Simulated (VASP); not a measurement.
# Pt: energy against volume

Pt (fcc, Fm-3m, 15.595 Å³/atom and stress up to 0.23 GPa in the relaxed cell, cube axes along x, y and z) under an equal strain ε along all three axes. PBE in VASP (plane waves, PAW), 480 eV, 20×20×20 Γ-centred mesh, Methfessel-Paxton smearing 0.10 eV.

Here V stands for volume and E for E less E0.

| volume (Å³/atom) | E less E0 (meV/atom) | pressure (GPa) |
|---|---|---|
| 14.233 | ? | ? |
| 14.678 | 49.99 | 18.18 |
| 14.904 | 27.86 | 13.11 |
| 15.132 | 12.43 | 8.45 |
| 15.362 | 3.28 | 4.17 |
| 15.595 | 0.00 | 0.23 |
| 15.830 | 2.22 | -3.37 |
| 16.068 | 9.58 | -6.67 |
| 16.307 | 21.73 | -9.68 |
| 16.550 | 38.36 | -12.42 |

Fit E of the 9 rows that show it with the third-order Birch-Murnaghan form, a cubic in V^(-2/3). With u = V^(-2/3) - 0.160, the rows have u = 0.006810, 0.005119, 0.003457, 0.001821, 0.000205, -0.001384, -0.002955, -0.004493, -0.006019. Least squares gives E = -0.010 - 145.26·u + 1065557·u² + 5012778·u³. Residuals (row less fit): -0.010, 0.019, 0.001, -0.009, -0.005, 0.001, -0.014, 0.032, -0.015; standard error 0.020 (degrees of freedom: 5). Its minimum lies at u = 0.000068, so V0 = (0.160068)^(-3/2) = 15.62. There d²E/du² = 2133000 and d³E/du³ = 3.008e7, so B0 = (4/9) × 15.62^(-7/3) × 2133000 × 0.160218 = 249 GPa (the last factor turns the table's units into GPa).

Q: Predict the withheld E at V = 14.233 from the fit, and compare with the calculation.

A: u = 0.010269, so E = -0.010 - 145.26 × 0.010269 + 1065557 × 0.010269² + 5012778 × 0.010269³ = 116.292 meV/atom. The calculation gives 116.15 meV/atom, 0.142 meV/atom below the prediction (0.1 % of the range of E in the table). The row lies outside the fitted rows, so this is an extrapolation. From the scatter of the fitted rows alone, a prediction at this place has a standard error of 0.096 meV/atom, so the miss is 1.5 times that.

In a metal these values are sensitive to mesh and smearing; energies are taken to zero smearing, stresses follow the free energy. The runs aren't spin-polarised. Spin-orbit coupling is left out, which can shift these values for the heavy elements here. Other structures, which can take over under pressure, weren't tried. The same form fitted to the pressure column gives B0' = 5.5. Rows are the converged runs of the series near zero and its far end; series whose fitted rows scatter by over a few per cent of the range, as at a crossing or softening among them, aren't shown in this form.
